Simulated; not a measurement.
Start from Cu in the fcc (Cu type) structure (space group Fm-3m, No. 225; a = 3.629 Å; relaxed with 0.1 eV smearing). Axes: x, y, z lie along the cube axes.

Level of theory: PBE, without spin-orbit coupling, earlier PAW set.

For the base:

- Shortest interatomic distance = 2.566 Å

Perturbation: the symmetric strain tensor [0.0069 0.0016 -0.0058; 0.0016 -0.0004 -0.0021; -0.0058 -0.0021 0.0012], atoms relaxed at fixed cell.

What does the calculation give for the energy relative to the base after the change?

The energy increases by 0.8 meV/atom.

Predict the new shortest interatomic distance.

The shortest interatomic distance decreases by 0.004 Å (2.566 Å → 2.562 Å).

What happens to the stress?

The stress (xx, yy, zz, yz, xz, xy; compression positive) is (-1.3, -0.9, -1.0, 0.3, 0.9, -0.3) GPa.

Whether these cells are dynamically stable was not tested. All final runs are without spin polarisation.
